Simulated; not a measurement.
# What uniaxial strain ε_xx = +2.00 % does to SnSe2

The reference is SnSe$_{2}$ in the CdI2 type structure (space group P-3m1, No. 164; a = 3.794 Å, c = 5.744 Å; layered, stacked along the Cartesian z axis). Axes: x lies along a and z along c of the hexagonal cell.

Now apply this change: the cell is stretched by 2.00 % along x with no lateral relaxation; the atoms relax in the strained cell.

Computed with PBEsol-D3(BJ) (PAW, without spin-orbit coupling). k-mesh 10×10×6 (Γ-centred); smearing 0.05 eV (Fermi–Dirac).

The volume per atom rises by 0.48 Å³ to 24.34 Å³ and the space group becomes C2/m (No. 12) (base: P-3m1 (No. 164)). The shortest interatomic distance shrinks by 0.002 Å (2.704 Å → 2.702 Å) and the energy grows by 3.2 meV/atom. The pressure (mean of the normal stresses, compression positive) goes from zero to -1.1 GPa and the band gap remains zero. The largest internal atomic displacement amounts to 0.011 Å and the stress (xx, yy, zz, yz, xz, xy; compression positive) is (-2.1, -0.7, -0.6, 0.1, 0.0, 0.0) GPa (rough).

Cost of the whole job for the changed cell (relaxation, final SCF and bands): roughly 80 core-seconds.

A case with no gap was solved on a k-mesh chosen for an insulator, which is coarse for it. Without a gap, meshes like the base's 10×10×6 leave anisotropic stresses uncertain by several tenths of a GPa, and small strain energies with them. Stability against distortions was not tested. The final runs are not spin-polarised. Gaps under 0.05 eV, about the width of the smearing, are given as zero. The zero or small gap of SnSe2 can change with the level of theory.
